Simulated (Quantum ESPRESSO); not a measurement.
## Refining one setting for ZrZnF6 (Fm-3m, 8 atoms in the cell)

```
CELL_PARAMETERS angstrom
      0.00000     4.02890     4.02890
      4.02890     0.00000     4.02890
      4.02890     4.02890     0.00000
ATOMIC_POSITIONS crystal
  Zr 0.00000 0.00000 0.00000
  Zn 0.50000 0.50000 0.50000
  F  0.75014 0.24986 0.24986
  F  0.24986 0.75014 0.75014
  F  0.24986 0.75014 0.24986
  F  0.75014 0.24986 0.75014
  F  0.24986 0.24986 0.75014
  F  0.75014 0.75014 0.24986
```

Level of theory: PBEsol, PseudoDojo standard norm-conserving (PBESOL) pseudopotentials (plane waves; Quantum ESPRESSO 7.5).

The starting cell comes from a database of computed structures (which also holds hypothetical and non-ambient phases and stackings), without a prior relaxation at this level.

Held fixed: occupations = fixed; potentials = {Zr: Zr.upf, Zn: Zn.upf, F: F.upf}; K_POINTS = automatic 4 4 4 0 0 0; nbnd = 45; conv_thr = 1e-10 Ry.

ΔF is the free energy per atom less that of the last row (170 Ry).

| ecutwfc | ΔF (meV/atom) | pressure (GPa) | largest force (eV/Å) | gap on the mesh (eV) | plane waves | iterations |
|---|---|---|---|---|---|---|
| 34 Ry | 20028.3 | -546.93 | 0.678 | 5.562 | 2996 | 11 |
| 42 Ry | 6793.5 | -273.78 | 0.388 | 6.449 | 4088 | 10 |
| 51 Ry | 1587.1 | -95.37 | 0.270 | 6.402 | 5521 | 10 |
| 59 Ry | 323.0 | -27.78 | 0.189 | 6.348 | 6811 | 11 |
| 68 Ry | 36.9 | -5.31 | 0.155 | 6.318 | 8400 | 11 |
| 76 Ry | 3.2 | -1.33 | 0.160 | 6.313 | 9922 | 11 |
| 85 Ry | 0.67 | -0.82 | 0.160 | 6.313 | 11708 | 12 |
| 98 Ry | 0.49 | -0.83 | 0.160 | 6.313 | 14492 | 11 |
| 110 Ry | 0.36 | -0.82 | 0.160 | 6.313 | 17246 | 11 |
| 128 Ry | 0.24 | -0.83 | 0.160 | 6.313 | 21628 | 12 |
| 149 Ry | 0.06 | -0.82 | 0.160 | 6.313 | 27221 | 11 |
| 170 Ry | 0.00 | -0.83 | 0.160 | 6.313 | 33096 | 11 |

Gap on the mesh within 0.05 eV of the last row: from ecutwfc = 59 Ry on; the one before it is off by 0.089 eV. The value it settles on is 6.31 eV at this level of theory and with the other settings as held.

Pressure within 0.05 GPa of the last row: from ecutwfc = 85 Ry on; the one before it is off by 0.50 GPa. The value it settles on is -0.83 GPa at this level of theory and with the other settings as held.

The gap is read on the k-point mesh of the run and can differ from the gap over the whole zone at this level.
